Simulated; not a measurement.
Starting structure for the (113) surface of diamond, from a spin-polarised start, 1 pair of surface atoms bonded, H on both atoms of one pair (paired C at depth 0.0 Å) alone (bottom of the slab: built like the top, H on every dangling bond, free).

```yaml
crystal:
  lattice:
    - [5.05093, 0.00000, 0.00000]
    - [1.26273, 4.18801, 0.00000]
    - [0.00000, 0.00000, 28.50000]
  atoms:
    - { symbol: C, position: [0.90649, 0.00000, 0.32525] }
    - { symbol: C, position: [0.59351, 0.00000, 0.32525] }
    - { symbol: C, position: [0.40909, 0.36364, 0.33469] }
    - { symbol: C, position: [0.90909, 0.36364, 0.33469] }
    - { symbol: C, position: [0.13636, 0.45455, 0.36303] }
    - { symbol: C, position: [0.63636, 0.45455, 0.36303] }
    - { symbol: C, position: [0.54545, 0.81818, 0.37248] }
    - { symbol: C, position: [0.04545, 0.81818, 0.37248] }
    - { symbol: C, position: [0.27273, 0.90909, 0.40081] }
    - { symbol: C, position: [0.77273, 0.90909, 0.40081] }
    - { symbol: C, position: [0.68182, 0.27273, 0.41026] }
    - { symbol: C, position: [0.18182, 0.27273, 0.41026] }
    - { symbol: C, position: [0.40909, 0.36364, 0.43860] }
    - { symbol: C, position: [0.90909, 0.36364, 0.43860] }
    - { symbol: C, position: [0.81818, 0.72727, 0.44805] }
    - { symbol: C, position: [0.31818, 0.72727, 0.44805] }
    - { symbol: C, position: [0.54545, 0.81818, 0.47639] }
    - { symbol: C, position: [0.04545, 0.81818, 0.47639] }
    - { symbol: C, position: [0.95455, 0.18182, 0.48583] }
    - { symbol: C, position: [0.45455, 0.18182, 0.48583] }
    - { symbol: C, position: [0.68182, 0.27273, 0.51417] }
    - { symbol: C, position: [0.18182, 0.27273, 0.51417] }
    - { symbol: C, position: [0.09091, 0.63636, 0.52361] }
    - { symbol: C, position: [0.59091, 0.63636, 0.52361] }
    - { symbol: C, position: [0.81818, 0.72727, 0.55195] }
    - { symbol: C, position: [0.31818, 0.72727, 0.55195] }
    - { symbol: C, position: [0.22727, 0.09091, 0.56140] }
    - { symbol: C, position: [0.72727, 0.09091, 0.56140] }
    - { symbol: C, position: [0.95455, 0.18182, 0.58974] }
    - { symbol: C, position: [0.45455, 0.18182, 0.58974] }
    - { symbol: C, position: [0.36364, 0.54545, 0.59919] }
    - { symbol: C, position: [0.86364, 0.54545, 0.59919] }
    - { symbol: C, position: [0.09091, 0.63636, 0.62752] }
    - { symbol: C, position: [0.59091, 0.63636, 0.62752] }
    - { symbol: C, position: [0.50000, 0.00000, 0.63697] }
    - { symbol: C, position: [0.00000, 0.00000, 0.63697] }
    - { symbol: C, position: [0.22727, 0.09091, 0.66531] }
    - { symbol: C, position: [0.72727, 0.09091, 0.66531] }
    - { symbol: C, position: [0.54285, 0.45455, 0.67475] }
    - { symbol: C, position: [0.22988, 0.45455, 0.67475] }
    - { symbol: H, position: [0.98718, 0.92969, 0.28864] }
    - { symbol: H, position: [0.54798, 0.92969, 0.28864] }
    - { symbol: H, position: [0.37588, 0.49649, 0.30018] }
    - { symbol: H, position: [0.87588, 0.49649, 0.30018] }
    - { symbol: H, position: [0.58838, 0.52486, 0.71136] }
    - { symbol: H, position: [0.14919, 0.52486, 0.71136] }
```

The numbers are results of PBE (plane waves to 420 eV, PAW), not measurements.

Slab: 46 atoms, 12.0 Å thick at the start with caps and adatoms (thin: gaps and levels are the slab's own); k 5x6x1, smearing 0.025 eV, dipole-corrected; 8 atoms held, the rest relaxed; no symmetry held; spin-polarised from one start with parallel moments (other orders not tried), no spin-orbit, no U. Held atoms (counted from 1): 17, 18, 19, 20, 21, 22, 23, 24.

Which atoms move most when this structure relaxes, how far, and what energy is gained?

the energy falls by 2.09 eV. The run ends with a moment of 2.0 μB a cell. In PBE it lies 0.24 eV a 1x1 cell over the lowest computed structure of the same composition (1 pair of surface atoms bonded, H on all but both atoms of one pair (paired C at depth 0.0 Å), spin-polarised start). Moves over a fifth of the largest (Å, atoms counted from 1):

| atom | Δx | Δy | Δz |
|---|---|---|---|
| H42 | -0.14 | -0.09 | 0.20 |
| H45 | 0.16 | 0.09 | -0.19 |
| H41 | 0.09 | -0.10 | 0.17 |
| H46 | -0.11 | 0.10 | -0.16 |
| C37 | 0.06 | 0.07 | -0.08 |
| C38 | -0.06 | 0.04 | -0.08 |
| C2 | -0.04 | 0.05 | 0.07 |
| C39 | 0.03 | -0.06 | -0.05 |
| H44 | -0.04 | -0.08 | 0.01 |
| C36 | 0.01 | 0.03 | 0.08 |
| C1 | 0.02 | 0.02 | 0.06 |
| C35 | -0.01 | -0.07 | 0.01 |
| C4 | -0.05 | -0.03 | 0.01 |
| C5 | -0.01 | -0.04 | -0.04 |
| C6 | 0.01 | 0.06 | 0.02 |
| C8 | -0.05 | -0.02 | -0.02 |
| C10 | 0.01 | -0.01 | 0.05 |
| C32 | 0.01 | -0.01 | 0.06 |
| C33 | 0.05 | 0.02 | 0.03 |
| C40 | -0.01 | -0.05 | -0.03 |
| H43 | 0.04 | -0.03 | 0.03 |
| C3 | 0.05 | 0.00 | 0.02 |
| C9 | -0.01 | 0.01 | -0.05 |

Path of the relaxation:

| step | E − E_final (eV) | largest force component (eV/Å) |
|---|---|---|
| 1 | 2.086 | 2.681 |
| 2 | 0.325 | 1.326 |
| 3 | 0.020 | 0.371 |
| 5 | 0.001 | 0.066 |
| 6 | 0.000 | 0.025 |
| 7 | 0.000 | 0.011 |
